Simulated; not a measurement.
# What x(Ga) = 0.167, 12 atoms, P31m does to InN

Start from InN in the wurtzite structure (space group P6_3mc, No. 186; a = 3.547 Å, c = 5.723 Å).

The other end (x = 1) is GaN in the wurtzite structure (space group P6_3mc, No. 186): 11.37 Å³/atom, gap 2.35 eV.

One thing is altered: a fraction x = 0.167 of the In sites is given to Ga, ordered in a cell of 12 atoms (starting symmetry P31m) and fully relaxed.

All numbers come from plane-wave PAW DFT at the r2SCAN level (unnamed code 500 eV), scalar-relativistic without spin-orbit coupling. Γ-centred 7×7×6 mesh, Fermi–Dirac width 0.05 eV, for the changed cell.

The volume per atom falls by 0.79 Å³ (15.59 Å³ → 14.80 Å³) and the density falls by 0.06 g/cm³ to 6.80 g/cm³. The shortest interatomic distance falls by 0.209 Å (2.161 Å → 1.952 Å) and the band gap increases by 0.226 eV (0.07 eV → 0.29 eV) (uncertain: the Fermi level lies in a band; the base alone). The mixing energy is +0.02 eV/atom (to 0.01 eV only: unlike meshes or grids) and the deviation of the volume from the linear (Vegard-type) interpolation is -0.6 %. The mean first-shell distances comes out as In–N 2.162 Å (end compound 2.161 Å), Ga–N 1.968 Å (end compound 1.946 Å).

Final structure:

```yaml
crystal:
  lattice:
    - [6.03790, 0.00000, 0.00000]
    - [-3.01895, 5.22898, 0.00000]
    - [0.00000, 0.00000, 5.62616]
  atoms:
    - { symbol: In, position: [0.66667, 0.33333, 0.99732] }
    - { symbol: Ga, position: [0.00000, 0.00000, 0.99876] }
    - { symbol: In, position: [0.33333, 0.66667, 0.99732] }
    - { symbol: In, position: [0.00000, 0.67452, 0.49787] }
    - { symbol: In, position: [0.32548, 0.32548, 0.49787] }
    - { symbol: In, position: [0.67452, 0.00000, 0.49787] }
    - { symbol: N, position: [0.66667, 0.33333, 0.38148] }
    - { symbol: N, position: [0.00000, 0.00000, 0.34573] }
    - { symbol: N, position: [0.33333, 0.66667, 0.38148] }
    - { symbol: N, position: [0.00000, 0.69116, 0.88437] }
    - { symbol: N, position: [0.30884, 0.30884, 0.88437] }
    - { symbol: N, position: [0.69116, 0.00000, 0.88437] }
```

Cost of the whole job for the changed cell (relaxation, final SCF and bands): roughly 8 core-minutes.

Each cell is one ordered arrangement of few atoms, which overstates ordering effects compared with a random alloy. Stability against distortions was not tested. A zero or small gap of In5GaN6 and InN can be the functional's error rather than a property of the material.
